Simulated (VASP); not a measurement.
NaI: band gap against strain

NaI (rock salt, Fm-3m, 32.707 Å³/atom and stress up to 0.07 GPa in the relaxed cell, cube axes along x, y and z) under a strain ε along a cube axis (axis z), the other axes held. PBEsol in VASP (plane waves, PAW), 480 eV, 8×8×8 Γ-centred mesh, Gaussian smearing 0.05 eV; ions are relaxed, or left where forces stay under 0.02 eV/Å, within the symmetry of each cell. Gaps are the smallest on the run's k-mesh, which can miss an edge that lies off it, without spin-orbit coupling; in all rows the valence edge lies at Γ and the conduction edge at Γ.

Here s stands for strain and Eg for gap.

| strain (%) | gap (eV) |
|---|---|
| 0.00 | 3.599 |
| 0.50 | 3.581 |
| 1.00 | 3.565 |
| 1.50 | 3.548 |
| 3.00 | ? |

Taking a straight line for Eg over the 4 complete rows: Means: s 0.75000, Eg 3.5732. About the means, the sum of products is -0.042250 and the sum of squares of s is 1.2500; the slope is their ratio. Least squares gives Eg = 3.5986 - 0.03380·s. Residuals (row less fit): 0.0004, -0.0007, 0.0002, 0.0001; standard error 0.0006 (degrees of freedom: 2). Over these rows the gap moves by -3.38 ± 0.05 eV per unit strain.

### Question
What does the fit predict for Eg at s = 3.00, and how far is the calculated value from it?

### Answer
Eg = 3.5986 - 0.03380 × 3.0 = 3.4972 eV. The calculation gives 3.502 eV, 0.0048 eV above the prediction (4.9 % of the range of Eg in the table). The row lies outside the fitted rows, so this is an extrapolation. The scatter of the fitted rows lies at the last printed digit.

A polynomial of degree 2 through the 6 other runs of the series gives 3.502 there, so most of the miss is curvature that the fit leaves out. Spin-orbit coupling is left out, which can shift this property for NaI. Rows are the converged runs of the series near zero and its far end, less any whose ions stayed unrelaxed beside relaxed ones; series whose fitted rows scatter by over a few per cent of the range, as at a crossing or softening among them, aren't shown in this form. Most that stay on the fit to the last digits aren't either.
